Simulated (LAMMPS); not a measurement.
System: a melt made from Al (fcc), 4000 atoms, at 840 K and 0 GPa, brought to that temperature within a few picoseconds. This is below aluminium's measured melting point, so the liquid is supercooled with respect to the real metal.

All values are model results, not measurements: classical MD, pair style eam/alloy, file AlCu.eam.alloy; code LAMMPS.

Task: Predict the coordination number, the mean frequency of the velocity spectrum, the volume per atom, the density.

Result: coordination number: 12.6 (counted to 3.90 Å); mean frequency of the velocity spectrum: 4.5 THz; volume per atom: 19.153 ± 0.003 Å³; density: 2.3392 ± 0.0004 g/cm³.
